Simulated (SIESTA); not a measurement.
```yaml
crystal:
  lattice:
    - [2.47519, -4.27614, 0.00000]
    - [2.47519, 4.27614, 0.00000]
    - [-1.63648, 0.00000, 9.30410]
  atoms:
    - { symbol: B, position: [0.91018, 0.07365, 0.25244] }
    - { symbol: B, position: [0.09097, 0.92473, 0.74996] }
    - { symbol: Pd, position: [0.04026, 0.20706, 0.62181] }
    - { symbol: Pd, position: [0.96379, 0.78669, 0.38151] }
    - { symbol: Pd, position: [0.78702, 0.97367, 0.88873] }
    - { symbol: Pd, position: [0.20181, 0.04499, 0.12151] }
    - { symbol: Pd, position: [0.29476, 0.46214, 0.37767] }
    - { symbol: Pd, position: [0.70483, 0.53515, 0.62163] }
    - { symbol: Pd, position: [0.53341, 0.70639, 0.12714] }
    - { symbol: Pd, position: [0.47129, 0.30510, 0.87671] }
    - { symbol: Pd, position: [0.88682, 0.38017, 0.11952] }
    - { symbol: Pd, position: [0.11910, 0.60144, 0.87317] }
    - { symbol: Pd, position: [0.60046, 0.11832, 0.36982] }
    - { symbol: Pd, position: [0.39530, 0.88050, 0.61840] }
```

Method: SIESTA with LDA PW92, numerical atomic orbitals DZP, PseudoDojo LDA standard norm-conserving potentials (rewritten from UPF to PSML).

The run relaxes the atoms in a fixed cell by FIRE, with at most 40 steps (MD.Steps) and a force threshold of 0.005 eV/Å (MD.MaxForceTol). The set-up and first iterations of a SIESTA log for BPd₆ (P1, 14 atoms in the cell):

```
reinit: Reading from file input.fdf

reinit: System Name: BPd6
reinit: System Label: bpd6

coor:   Atomic-coordinates input format  =     Cartesian coordinates
coor:                                          (in Angstroms)

siesta: Atomic coordinates (Bohr) and species
siesta:      3.82112  -6.75979   4.43852  1        1
siesta:      2.43159   6.73739  13.18593  1        2
siesta:     -0.76610   1.34789  10.93273  2        3
siesta:      7.00791  -1.43104   6.70775  2        4
siesta:      5.48709   1.50832  15.62576  2        5
siesta:      0.77862  -1.26721   2.13640  2        6
siesta:      2.37241   1.35258   6.64034  2        7
siesta:      3.87754  -1.37119  10.92957  2        8
siesta:      5.40588   1.39781   2.23537  2        9
siesta:      0.92029  -1.34295  15.41445  2       10
siesta:      5.55665  -4.09415   2.10139  2       11
siesta:      0.67002   3.89762  15.35219  2       12
siesta:      2.21837  -3.89607   6.50221  2       13
   [... lines left out ...]
diag: Use parallel 2D distribution                  =   F
diag: Parallel block-size                           = 64
diag: Parallel distribution                         =     1 x     1
diag: Used triangular part                          = Lower
diag: Absolute tolerance                            =  0.100E-15
diag: Orthogonalization factor                      =  0.100E-05
diag: Memory factor                                 =  1.0000

superc: Internal auxiliary supercell:     5 x     5 x     3  =      75
superc: Number of atoms, orbitals, and projectors:   1050  19050  17400

                        Begin FIRE opt. move =      0

superc: Internal auxiliary supercell:     5 x     5 x     3  =      75
superc: Number of atoms, orbitals, and projectors:   1050  19050  17400

outcell: Unit cell vectors (Ang):
        2.475185   -4.276135    0.000000
        2.475185    4.276135    0.000000
       -1.636478    0.000000    9.304098

outcell: Cell vector modules (Ang)   :    4.940837    4.940837    9.446920
outcell: Cell angles (23,13,12) (deg):     94.9785     94.9785    119.8723
outcell: Cell volume (Ang**3)        :    196.9533
new_DM -- step:     1
Initializing Density Matrix...

Attempting to read DM from file... Failed...
DM filled with atomic data:

InitMesh: MESH = 54 x 54 x 120 = 349920
InitMesh: Mesh cutoff (required, used) =   400.000   440.744 Ry

stepf: Fermi-Dirac step function
        iscf     Eharris(eV)        E_KS(eV)     FreeEng(eV)     dDmax    Ef(eV) dHmax(eV)
   scf:    1   -44140.522573   -44213.873157   -44214.278092  1.482059 -4.984676  4.850202
   scf:    2   -44221.152792   -44217.837656   -44218.215236  0.044043 -5.205550  2.653024
   scf:    3   -44221.709852   -44220.576235   -44220.908263  0.072339 -5.580133  0.965113
   scf:    4   -44220.701859   -44220.660992   -44220.988888  0.009102 -5.618436  0.404123
   scf:    5   -44220.748313   -44220.710970   -44221.035244  0.010959 -5.667966  0.234512
   scf:    6   -44220.727404   -44220.722623   -44221.046133  0.007189 -5.695060  0.087399
   scf:    7   -44220.723491   -44220.723326   -44221.046943  0.000683 -5.697092  0.032842
   scf:    8   -44220.723523   -44220.723553   -44221.048055  0.000882 -5.697733  0.034453
   scf:    9   -44220.722172   -44220.722950   -44221.048564  0.001260 -5.697913  0.017336
```

Problem. How does the run end?

Solution. The relaxation ended unconverged: it used up its 40 steps with force components of up to 0.024 eV/Å left, above the threshold of 0.005 eV/Å. The SCF cycles themselves converged. It gives no final result for the task that was set. The log goes on:

```
   scf:   10   -44220.722714   -44220.722836   -44221.048599  0.000178 -5.698085  0.005397
   scf:   11   -44220.722719   -44220.722779   -44221.048606  0.000108 -5.698226  0.001254
   scf:   12   -44220.722735   -44220.722757   -44221.048608  0.000054 -5.698289  0.001152
   scf:   13   -44220.722733   -44220.722745   -44221.048609  0.000066 -5.698424  0.000803
SCF Convergence by DM+H criterion
max |DM_out - DM_in|         :     0.0000664474
max |H_out - H_in|      (eV) :     0.0008028978
SCF cycle converged after 13 iterations

Using DM_out to compute the final energy and forces

siesta: E_KS(eV) =           -44220.7227

siesta: E_KS - E_eggbox =    -44220.7227

siesta: Atomic forces (eV/Ang):
     1    0.312357    0.180403    0.248124
     2   -0.444677   -0.212191    0.320357
     3    0.293047    0.310319   -0.190534
     4   -0.386642    0.028160   -0.219076
     5   -0.325447   -0.812654   -1.177431
     6    0.278678   -0.919565   -0.229506
     7    0.088433    0.034837    0.062487
     8    0.075140    0.004315    0.173823
     9   -0.498071   -0.247194   -0.525608
    10   -0.103601    0.046801    0.123431
    11   -0.064354    0.953941    0.535682
    12    0.772214    0.566377   -0.030862
    13    0.387027   -0.111072    0.413805
    14   -0.373588    0.178745    0.494929
   [... lines left out ...]
outcell: Cell volume (Ang**3)        :    196.9533
        iscf     Eharris(eV)        E_KS(eV)     FreeEng(eV)     dDmax    Ef(eV) dHmax(eV)
siesta: FreeEng =    -44221.329291
   [... lines left out ...]

siesta: Stress tensor (static) (eV/Ang**3):
siesta:     0.079794    0.000022   -0.000439
siesta:     0.000022    0.079619   -0.000023
siesta:    -0.000439   -0.000023    0.078831

siesta: Cell volume =        196.953337 Ang**3

siesta: Pressure (static):
siesta:                Solid            Molecule  Units
siesta:          -0.00086493         -0.00086908  Ry/Bohr**3
siesta:          -0.07941452         -0.07979513  eV/Ang**3
siesta:        -127.23608379       -127.84588958  kBar
```

The starting cell comes from a database of computed structures (which also holds hypothetical and non-ambient phases and stackings), without a prior relaxation at this level. For this run, on top of that: atoms moved at random. Values carry the incompleteness of an atom-centred basis.

The run was DFT, LDA PW92, numerical atomic orbitals DZP, PseudoDojo LDA standard norm-conserving potentials (rewritten from UPF to PSML). Main settings of its input:

- XC.functional: LDA
- XC.authors: PW92
- potentials: PseudoDojo LDA standard
- PAO.BasisSize: DZP
- PAO.EnergyShift: 0.01 Ry
- MeshCutoff: 400 Ry
- kgrid.MonkhorstPack: 7 7 3
- OccupationFunction: FD
- ElectronicTemperature: 0.1 eV
- MaxSCFIterations: 150
- SCF.Mixer.Method: Pulay
- SCF.Mixer.Weight: 0.1
